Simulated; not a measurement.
For Sb2S3 (model structure, started from the A-La2O3 type, P-3m1, No. 164, 5 atoms in the cell), PBEsol (PAW) gives:

```
Item                                    Result
------------------------------  --------------
equilibrium lattice constant a         3.868 Å
c axis length                          9.474 Å
formation enthalpy              -0.247 eV/atom
```

Question: What does PBE-D3(BJ) (PAW) give for the same quantities?

Answer: 
- lattice constant a: 3.879 Å (increases by 0.3 %)
- lattice parameter c: 9.299 Å (decreases by 1.8 %)
- formation enthalpy: -0.269 eV/atom (moves by -0.022 eV/atom)

Changes are worked out from the printed values.

Unless a cell is named, each level is at its own relaxed cell (PBEsol 24.55, PBE-D3(BJ) 24.23 Å³/atom).

Levels without +SOC leave out spin–orbit coupling, which shifts energies and cells of such heavy elements.

The program's density-functional and Hartree–Fock values are scalar-relativistic unless marked +SOC, with PAW data made under PBE.

A model structure was made by putting elements into a prototype or built by hand; it is no filed structure, need not be a known phase, and can be a saddle point held by its symmetry.
